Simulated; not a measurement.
**A computed series for Rh: response to strain**

Start from Rh in the fcc (Cu type) structure (space group Fm-3m, No. 225; a = 3.832 Å; relaxed with 0.1 eV smearing). Axes: x, y, z lie along the cube axes.

Strains are applied to the cell and any free atomic positions relax; under biaxial strain the out-of-plane vector relaxes too; under stress the whole cell relaxes.

Computed with PBE, no SOC, earlier PAW set.

Candidates:
(a) biaxial strain −2.52 %, plane normal [001], relaxed out of plane
(b) uniaxial strain ε_yy = −3.77 %
(c) uniaxial stress, 8 GPa compression along z

Notes on the quantities. energy relative to the base: free energy F.

### Question
Order them by energy relative to the base, lowest first.

### Answer
(c) uniaxial stress, 8 GPa compression along z (+9.4 meV/atom), (a) biaxial strain −2.52 %, plane normal [001], relaxed out of plane (+26 meV/atom), (b) uniaxial strain ε_yy = −3.77 % (+27 meV/atom)

Beyond what the load breaks, stability against distortions was not tested. The final runs are not spin-polarised.
